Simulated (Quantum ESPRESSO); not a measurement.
## A self-consistent single point of BaB₆ (Pm-3m, 7 atoms in the cell) with Quantum ESPRESSO

Method: LDA (PZ), GBRV 1.5 ultrasoft (LDA) pseudopotentials (plane waves; Quantum ESPRESSO).

Input:

```fortran
&CONTROL
 calculation = 'scf',
 outdir = './tmp/',
 pseudo_dir = './',
 tprnfor = .true.,
 tstress = .true.,
/
&SYSTEM
 ibrav = 0,
 nat = 7,
 ntyp = 2,
 ecutwfc = 40,
 ecutrho = 200,
 occupations = 'smearing',
 smearing = 'gauss',
 degauss = 0.0073499,
/
&ELECTRONS
 conv_thr = 1.0e-11,
/
ATOMIC_SPECIES
Ba   137.3270  ba_lda_v1.uspp.F.UPF
B     10.8100  b_lda_v1.4.uspp.F.UPF
CELL_PARAMETERS {angstrom}
   4.230652000     0.000000000     0.000000000
   0.000000000     4.230652000     0.000000000
   0.000000000     0.000000000     4.230652000
ATOMIC_POSITIONS {crystal}
Ba    0.000000000    0.000000000    0.000000000
B     0.205660000    0.500000000    0.500000000
B     0.794340000    0.500000000    0.500000000
B     0.500000000    0.205660000    0.500000000
B     0.500000000    0.794340000    0.500000000
B     0.500000000    0.500000000    0.205660000
B     0.500000000    0.500000000    0.794340000
K_POINTS {automatic}
10 10 10  0 0 0
```

Log, with long lists cut:

```
     Message from routine setup:
     using ibrav=0 with symmetry is DISCOURAGED, use correct ibrav instead
     G-vector sticks info
     --------------------
     sticks:   dense  smooth     PW     G-vecs:    dense   smooth      PW
     Sum        1005     805    241                24303    17461    2945

     bravais-lattice index     =            0
     lattice parameter (alat)  =       7.9948  a.u.
     unit-cell volume          =     510.9972 (a.u.)^3
     number of atoms/cell      =            7
     number of atomic types    =            2
     number of electrons       =        28.00
     number of Kohn-Sham states=           18
     kinetic-energy cutoff     =      40.0000  Ry
     charge density cutoff     =     200.0000  Ry
     scf convergence threshold =      1.0E-11
     mixing beta               =       0.7000
     number of iterations used =            8  plain     mixing
     Exchange-correlation=  SLA  PZ   NOGX NOGC
                           (   1   1   0   0   0   0   0)

     crystal axes: (cart. coord. in units of alat)
               a(1) = (   1.000000   0.000000   0.000000 )
               a(2) = (   0.000000   1.000000   0.000000 )
               a(3) = (   0.000000   0.000000   1.000000 )

     reciprocal axes: (cart. coord. in units 2 pi/alat)
               b(1) = (  1.000000  0.000000  0.000000 )
               b(2) = (  0.000000  1.000000  0.000000 )
               b(3) = (  0.000000  0.000000  1.000000 )

     ./ba_lda_v1.uspp.F.UPF
     Pseudo is Ultrasoft + core correction, Zval = 10.0
     Using radial grid of  907 points,  7 beta functions with:
     Q(r) pseudized with  6 coefficients,  rinner =    1.700   1.700   1.700
                                                       1.700   1.700   1.700
                                                       1.700

     ./b_lda_v1.4.uspp.F.UPF
     Pseudo is Ultrasoft + core correction, Zval =  3.0
     Using radial grid of  781 points,  4 beta functions with:
     Q(r) pseudized with  8 coefficients,  rinner =    1.100   1.100   1.100

     atomic species   valence    mass     pseudopotential
     Ba               10.00   137.32700     Ba( 1.00)
     B                 3.00    10.81000     B ( 1.00)

     48 Sym. Ops., with inversion, found

   Cartesian axes

     site n.     atom                  positions (alat units)
         1        Ba     tau(   1) = (   0.0000000   0.0000000   0.0000000  )
         2        B      tau(   2) = (   0.2056600   0.5000000   0.5000000  )
         3        B      tau(   3) = (   0.7943400   0.5000000   0.5000000  )
         4        B      tau(   4) = (   0.5000000   0.2056600   0.5000000  )
         5        B      tau(   5) = (   0.5000000   0.7943400   0.5000000  )
         6        B      tau(   6) = (   0.5000000   0.5000000   0.2056600  )
         7        B      tau(   7) = (   0.5000000   0.5000000   0.7943400  )

     number of k points=    56  Gaussian smearing, width (Ry)=  0.0073
                       cart. coord. in units 2pi/alat
        k(    1) = (   0.0000000   0.0000000   0.0000000), wk =   0.0020000
        k(    2) = (   0.0000000   0.0000000   0.1000000), wk =   0.0120000
        k(    3) = (   0.0000000   0.0000000   0.2000000), wk =   0.0120000
   [... 53 lines left out ...]

     Dense  grid:    24303 G-vectors     FFT dimensions: (  36,  36,  36)

     Smooth grid:    17461 G-vectors     FFT dimensions: (  36,  36,  36)

     Initial potential from superposition of free atoms

     starting charge      27.9859, renormalised to      28.0000

     negative rho (up, down):  9.869E-02 0.000E+00

     Self-consistent Calculation

     iteration #  1     ecut=    40.00 Ry     beta= 0.70
     Davidson diagonalization with overlap
     ethr =  1.00E-02,  avg # of iterations =  2.4

     negative rho (up, down):  9.357E-02 0.000E+00

     total energy              =    -108.58852579 Ry
     estimated scf accuracy    <       0.79690912 Ry

     iteration #  2     ecut=    40.00 Ry     beta= 0.70
     Davidson diagonalization with overlap
     ethr =  2.85E-03,  avg # of iterations =  3.2

     negative rho (up, down):  9.164E-02 0.000E+00

     total energy              =    -108.79761860 Ry
     estimated scf accuracy    <       0.30664357 Ry

     iteration #  3     ecut=    40.00 Ry     beta= 0.70
     Davidson diagonalization with overlap
     ethr =  1.10E-03,  avg # of iterations =  2.1

     negative rho (up, down):  9.055E-02 0.000E+00

     total energy              =    -108.87187447 Ry
     estimated scf accuracy    <       0.00259615 Ry

   [... 4 blocks of this kind left out ...]

     iteration #  8     ecut=    40.00 Ry     beta= 0.70
     Davidson diagonalization with overlap
     ethr =  1.94E-10,  avg # of iterations =  2.1

     negative rho (up, down):  9.006E-02 0.000E+00

     total energy              =    -108.87236603 Ry
     estimated scf accuracy    <          1.6E-10 Ry

     iteration #  9     ecut=    40.00 Ry     beta= 0.70
     Davidson diagonalization with overlap
     ethr =  5.75E-13,  avg # of iterations =  4.5

     negative rho (up, down):  9.006E-02 0.000E+00

     End of self-consistent calculation

          k = 0.0000 0.0000 0.0000 (  2109 PWs)   bands (ev):

   -16.9749  -4.2913  -2.3204  -2.3204  -2.3204   3.3855   3.7330   3.7330
     3.7330   4.4713   4.4713   9.0617   9.0617   9.0617  12.0617  12.0617
    12.0617  13.3685

          k = 0.0000 0.0000 0.1000 (  2156 PWs)   bands (ev):

   -16.9709  -4.3286  -2.3048  -2.3041  -2.3041   2.7988   3.7114   3.7114
     3.9533   4.5086   5.0048   8.8454   8.8454   9.0904  11.4471  12.3722
    12.3722  13.4901

   [... 54 blocks of this kind left out ...]

     the Fermi energy is     9.3522 ev

!    total energy              =    -108.87236603 Ry
     estimated scf accuracy    <          7.0E-12 Ry
     smearing contrib. (-TS)   =      -0.00007559 Ry
     internal energy E=F+TS    =    -108.87229044 Ry

     The total energy is F=E-TS. E is the sum of the following terms:
     one-electron contribution =      15.88398027 Ry
     hartree contribution      =       7.97873606 Ry
     xc contribution           =     -45.81808808 Ry
     ewald contribution        =     -86.91691868 Ry

     convergence has been achieved in   9 iterations

     negative rho (up, down):  9.006E-02 0.000E+00

     Forces acting on atoms (cartesian axes, Ry/au):

     atom    1 type  1   force =     0.00000000    0.00000000    0.00000000
     atom    2 type  2   force =    -0.00384090    0.00000000    0.00000000
     atom    3 type  2   force =     0.00384090    0.00000000    0.00000000
     atom    4 type  2   force =     0.00000000   -0.00384090    0.00000000
     atom    5 type  2   force =     0.00000000    0.00384090    0.00000000
     atom    6 type  2   force =     0.00000000    0.00000000   -0.00384090
     atom    7 type  2   force =     0.00000000    0.00000000    0.00384090

     Total force =     0.009408     Total SCF correction =     0.000003

     negative rho (up, down):  9.006E-02 0.000E+00
          total   stress  (Ry/bohr**3)                   (kbar)     P=      -13.50
  -0.00009178   0.00000000   0.00000000          -13.50        0.00        0.00
   0.00000000  -0.00009178   0.00000000            0.00      -13.50        0.00
   0.00000000   0.00000000  -0.00009178            0.00        0.00      -13.50

   JOB DONE.
```

The run converged in 9 iterations.

The starting cell comes from a database of computed structures (which also holds hypothetical and non-ambient phases and stackings), without a prior relaxation at this level. Its lattice was rescaled by a random factor within 2.5 % of one.

Cost on one core of a shared machine: roughly 70 s.
